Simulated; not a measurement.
# BeS: uniaxial strain ε_zz = −1.00 %

The parent structure is BeS in the zinc blende structure (space group F-43m, No. 216; a = 4.869 Å). Axes: x, y, z lie along the cube axes.

One thing is altered: uniaxial strain ε_zz = −1.00 %, all other strain components held at zero; the atoms relax in the strained cell.

Method: r2SCAN, no SOC. Γ-centred 12×12×12 mesh, Fermi–Dirac width 0.05 eV.

* **Volume per atom**: 14.28 Å³ (base 14.43 Å³)
* **Space group**: I-4m2 (No. 119) (base F-43m (No. 216))
* **Shortest interatomic distance**: 2.101 Å (base 2.108 Å)
* **Energy relative to the base (free energy F)**: +0.7 meV/atom
* **Pressure (mean of the normal stresses, compression positive)**: 0.99 GPa (base 0.00 GPa)
* **Band gap**: 3.48 eV (base 3.59 eV)
* **Gap character**: indirect, Γ → M
* **Smallest direct gap**: 6.18 eV (base 6.22 eV)
* **Electron mass**: 0.77 mₑ along k, 0.29 mₑ across (at M, the cubic cell's X point along z) (base 0.79 mₑ along k, 0.29 mₑ across (at X))
* **Hole mass**: 0.34 mₑ along z, 0.55 mₑ across (at Γ)
* **Valence-band top at Γ (three highest levels, from the VBM)**: 0.00, -0.05, -0.05 eV (base 0.00, 0.00, 0.00 eV)
* **Stress (xx, yy, zz, yz, xz, xy; compression positive)**: (0.66, 0.66, 1.66, 0.00, 0.00, 0.00) GPa

Cost of the whole job for the changed cell (relaxation, final SCF and bands): roughly 30 core-seconds.

Masses are band curvatures over ±0.01 Å⁻¹ around the edge. Along k means along the line from Γ to the band edge. No phonon test of stability was made. Labels are those of the standard path for the cell's own space group.
